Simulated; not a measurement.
# Amorphous IGZO (In₆Ga₁₂Zn₉O₃₅)

A CHGNet melt-quench gave the starting glass, which DFT then relaxed. O atoms were pushed apart under 1.9 Å during the dynamics, to hinder bonds among them. The hot cell started wider than the set density and was brought back towards it in steps. It is the lowest in DFT energy of 4 quenches. It is a model cell: composition and starting density were chosen by hand, and all elements were melted together. No dispersion term was used.

Calculation: PBE, scalar-relativistic without spin-orbit coupling (plane waves to 420 eV, PAW). Geometry, pressure, stress and energy are those of the PBE run. Its sampling: a 2×2×2 Γ-centred mesh; Fermi-Dirac width 0.02 eV; no spin polarisation. The usual formal charges leave 2 electrons over, so the level spacing at the Fermi energy parts defect or band states and needn't be the band gap. The spare electrons fill defect levels or the bottom of the conduction band, and the levels at the Fermi energy are partly filled.

The number of atoms in the cell is 62 and the density (held, not predicted) is 5.78 g/cm^3. The volume per atom is 12.39 Å³ and the pressure on a 2×2×2 Γ-centred mesh is 2.67 GPa. The largest force and stress component on that mesh (the relaxation ran on the zone centre alone) is 0.17 eV/Å and 3.9 GPa. The energy relative to spinel ZnGa2O4 + bixbyite In2O3 + wurtzite ZnO + tetragonal indium (lowest mix at this level among the phases computed, not always the ambient ones) is 0.161 eV/atom and the level spacing at the Fermi energy on a 2×2×2 Γ-centred mesh (PBE) is within the smearing (under twice its width).

Cut-offs for bonds: In-In 3.12 Å, In-Ga 2.90 Å, In-Zn 2.90 Å, In-O 2.84 Å, Ga-Ga 2.68 Å, Ga-Zn 2.68 Å, Ga-O 2.50 Å, Zn-Zn 2.68 Å, Zn-O 2.50 Å, O-O 1.58 Å. Two cations that share two anions don't count as bonded, nor two that share one unless they lie closer than In-In 3.04 Å, In-Ga 2.82 Å, In-Zn 2.82 Å, Ga-Ga 2.61 Å, Ga-Zn 2.61 Å, Zn-Zn 2.61 Å.

The mean coordination of In by anions is 5.50 (1 with 4, 2 with 5, 2 with 6, 1 with 7) and the mean coordination of Ga by anions is 4.50 (7 with 4, 4 with 5, 1 with 6). The mean coordination of Zn by anions comes out as 4.33 (7 with 4, 1 with 5, 1 with 6), the mean coordination of O is 3.60 (14 with 3, 21 with 4) and the mean Ga-O bond is 1.930 Å (spread 0.086 Å, 54 counted). The mean Zn-O bond is 2.056 Å (spread 0.121 Å, 39 counted).

Its density started from a set value of 5.78 g/cm³. Cooling (nominally 260 K/ps over its main leg) ran many orders faster than in experiment, which tends to leave more defects and strain. A cell of this size samples the disorder only roughly. The volume was held where the preparation left it, at a PBE pressure of 2.7 GPa. Stress components on the final sampling reach 3.9 GPa. On a 2×2×2 Γ-centred mesh force components of up to 0.17 eV/Å stay, since the relaxation ran on the zone centre alone.
